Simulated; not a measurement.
SrCl2: strain along the normal

SrCl2 (fluorite, Fm-3m, 27.469 Å³/atom at rest) under an equal strain ε in the (001) plane with the normal axis free, as in a coherent film. PBEsol in a plane-wave DFT program (PAW, default set), 420 eV, 8×8×8 Γ-centred mesh, Fermi-Dirac smearing 0.05 eV; ions are relaxed within the symmetry of each cell.

Here s stands for strain and y for normal strain.

```
strain (%)  normal strain (%)
----------  -----------------
-3.00                       ?
-1.50                    0.89
-1.00                    0.58
-0.50                    0.29
0.00                     0.00
0.50                    -0.27
1.00                    -0.54
1.50                    -0.79
```

### Question
Fit y against s with a straight line, and predict the withheld value at s = -3.00.

### Answer
Means: s 0, y 0.023. About the means, the sum of products is -3.9200 and the sum of squares of s is 7.0000; the slope is their ratio. Least squares gives y = 0.023 - 0.5600·s. Residuals (row less fit): 0.027, -0.003, -0.013, -0.023, -0.013, -0.003, 0.027; standard error 0.022 (degrees of freedom: 5). The slope, -0.56 ± 0.01, is the elastic response of the normal axis, −2C12/C11 for this plane. At the withheld row, y = 0.023 - 0.5600 × (-3.0) = 1.703%. The calculation gives 1.87%, 0.167% above the prediction (6.3 % of the range of y, the withheld value included). The row lies outside the fitted rows, so this is an extrapolation. From the scatter of the fitted rows alone, a prediction at this place has a standard error of 0.034%, so the miss is 4.9 times that.

One order more, fitted to all 13 runs of the series, follows each within 0.01, so the miss is the next term of a smooth law. Rows are the converged runs of the series near zero and its far end; series whose fitted rows scatter by over a few per cent of the range, as at a crossing or softening among them, aren't shown in this form. Most that stay on the fit to the last digits aren't either.
